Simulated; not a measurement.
Consider a 45-atom cell of Bi2(Te,Se)3 started in the tetradymite structure, site fractions Te 0.852, Se 0.148, short-range order -0.03 among the nearest mixed sites (0 is random, a negative value favours unlike neighbours), space group P1 at the end. Its start:

```xyz
45
Lattice="13.1789 0.0000 0.0000 -6.5894 11.4133 0.0000 0.0000 -2.5363 10.1160" Properties=species:S:1:pos:R:3 pbc="T T T"
Bi     0.0000     2.5363     2.0232
Bi    -2.1965     6.3407     2.0232
Bi    -4.3930    10.1451     2.0232
Bi     4.3930     2.5363     2.0232
Bi     2.1965     6.3407     2.0232
Bi     0.0000    10.1451     2.0232
Bi     8.7859     2.5363     2.0232
Bi     6.5894     6.3407     2.0232
Bi     4.3930    10.1451     2.0232
Bi     0.0000     2.5363     8.0928
Bi    -2.1965     6.3407     8.0928
Bi     2.1965    -1.2681     8.0928
Bi     4.3930     2.5363     8.0928
Bi     2.1965     6.3407     8.0928
Bi     6.5894    -1.2681     8.0928
Bi     8.7859     2.5363     8.0928
Bi     6.5894     6.3407     8.0928
Bi    10.9824    -1.2681     8.0928
Te     6.5894     8.8770    10.1160
Te    10.9824     3.8044     0.0000
Se     8.7859     7.6088     0.0000
Te     4.3930     0.0000     0.0000
Te     2.1965     3.8044     0.0000
Te     0.0000     7.6088     0.0000
Te     8.7859     0.0000     0.0000
Te     6.5894     3.8044     0.0000
Te     4.3930     7.6088     0.0000
Te     0.0000     0.0000     6.4035
Te    -2.1965     3.8044     6.4035
Te    -4.3930     7.6088     6.4035
Te     4.3930     0.0000     6.4035
Te     2.1965     3.8044     6.4035
Se     0.0000     7.6088     6.4035
Te     8.7859     0.0000     6.4035
Te     6.5894     3.8044     6.4035
Se     4.3930     7.6088     6.4035
Te     0.0000     5.0726     3.7126
Se    -2.1965     8.8770     3.7126
Te     2.1965     1.2681     3.7126
Te     4.3930     5.0726     3.7126
Te     2.1965     8.8770     3.7126
Te     6.5894     1.2681     3.7126
Te     8.7859     5.0726     3.7126
Te     6.5894     8.8770     3.7126
Te    10.9824     1.2681     3.7126
```

The mixing enthalpy is taken against the end members in the tetradymite type, relaxed in the same cell and mesh.

Calculation: PBE+D3(BJ) (plane waves to 420 eV, PAW). No spin–orbit coupling; with elements this heavy it can move edges by tenths of an eV. Its k-point mesh 2×2×3, Fermi–Dirac width 0.01 eV.

```csv
end member,weight,volume per atom (Å³)
Bi2Te3,0.852,33.72
Bi2Se3,0.148,28.19
```

Q: Predict the alloy's volume, bond lengths, mixing enthalpy and gap.

A: The volume per atom comes out as 32.93 Å³ and the Bi–Te bonds is 3.150 Å on average, from 3.043 to 3.254 (93). The Bi–Se bonds is 2.997 Å on average, from 2.874 to 3.174 (15) and the mixing enthalpy per site of the mixed sublattice is 13 meV. The departure of the mean lattice parameter from Vegard's line is under 0.15 %, inside the noise of the relaxations and the PBE gap over the mesh and listed points off it comes out as 0.26 eV.
